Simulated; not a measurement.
ZnS under load (space group I-4m2), r2SCAN with spin-orbit coupling, rigid bands. Condition of this run: uniaxial stress along [001] of -1 GPa (compression positive) (the target of the relaxation). Band gap 2.72 eV, N_c = 2.25e18 cm⁻³ and N_v = 2.91e19 cm⁻³ at 300 K, conductivity masses along z (a = (0.00, 2.66, 2.72) Å; b = (2.66, 0.00, 2.72) Å; c = (2.66, 2.66, 0.00) Å) of 0.206 mₑ (electrons) and 0.848 mₑ (holes). Take k_BT = 0.02585 eV.

Find the intrinsic carrier density and the intrinsic Fermi level.

n_i = √(N_c N_v) exp(−E_g/2k_BT) = 8.09e18 × exp(−52.61) = 0.000114 cm⁻³. The level lies (k_BT/2) ln(N_v/N_c) = 33 meV from mid-gap (positive towards the conduction band). Each 0.1 eV added to the gap lowers n_i by a factor of 6.9.

What thermal injection velocity √(2k_BT/πm) limits a ballistic channel along the direction named?

1.19e7 cm/s for electrons and 5.84e6 cm/s for holes, a ratio of √(m_h/m_e) = 2.03, for dilute carriers.

A film of it is 8 nm thick, with its normal along the direction named. Estimate the confinement energies in an infinite well.

ħ²π²/(2m t²) = 0.376 eV·nm²/(m/mₑ × t²) gives 28.5 meV for electrons and 6.93 meV for holes, so the gap would widen to about 2.76 eV. Finite barriers and nonparabolic bands lower this, and with several valleys or bands the heaviest mass along the normal sets the lowest level, not this average.

Rigid bands with the computed gap; masses take one relaxation time for all states. Geometry: cell and atoms relaxed with PBEsol.
